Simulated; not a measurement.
```
CELL_PARAMETERS angstrom
      4.42790     0.00000     0.00000
      0.00000     6.25722     0.00000
      0.00000     0.00000    33.00894
ATOMIC_POSITIONS crystal
  Hg 0.00000 0.02359 0.01217
  Se 0.50000 0.25181 0.99983
  Hg 0.50000 0.49203 0.06689
  Se 0.00000 0.74168 0.07187
  Hg 0.00000 0.00108 0.13877
  Se 0.50000 0.24926 0.13640
  Hg 0.50000 0.49268 0.20433
  Se 0.00000 0.74384 0.20433
  Hg 0.00000 0.00108 0.26989
  Se 0.50000 0.24926 0.27226
  Hg 0.50000 0.49203 0.34177
  Se 0.00000 0.74168 0.33678
  Hg 0.00000 0.02359 0.39649
  Se 0.50000 0.25181 0.40883
  Ag 0.50000 0.47615 0.47578
  I  0.00000 0.76455 0.47801
  Ag 0.00000 0.98313 0.55296
  I  0.50000 0.26894 0.55313
  Ag 0.50000 0.48371 0.62859
  I  0.00000 0.76889 0.62882
  Ag 0.00000 0.98447 0.70433
  I  0.50000 0.26936 0.70433
  Ag 0.50000 0.48371 0.78006
  I  0.00000 0.76889 0.77984
  Ag 0.00000 0.98313 0.85569
  I  0.50000 0.26894 0.85553
  Ag 0.50000 0.47615 0.93288
  I  0.00000 0.76455 0.93065
```

Levels used, each named beside its values: PBE (plane waves to 420 eV, PAW); HSE06 (plane waves to 420 eV, PAW). Geometries and values that name no level are of the first. Scalar-relativistic, without spin–orbit coupling; with elements this heavy it can move edges by tenths of an eV. Its k-point mesh 7×5×1, Fermi–Dirac width 0.01 eV. HSE06 ran on meshes of its own (4×3×1); its edges and gaps are taken over the mesh and over extra points off it, mostly where PBE has its edges.

Question: This cell holds two materials in layers. Name them, and give its gap.

Answer: A (110) superlattice of 7 layers of HgSe and 7 of AgI (both in the zinc blende type), in-plane lattice that of HgSe; the cell holds Hg7Se7Ag7I7 (AgI held in this type, which need not be the stable form).
| Quantity | Value |
|---|---|
| strain of bulk AgI held on this lattice, in plane and along the normal | -5.52 and -5.59 %, then +6.51 % |
| PBE gap of the superlattice over the mesh and listed points off it | 0.07 eV |
| band offsets | not given, since the middle of a layer isn't like its bulk (the averaged potential bends, or planes rumple or pair) |
| HSE06 gap of the superlattice over the mesh and listed points off it | 0.49 eV |
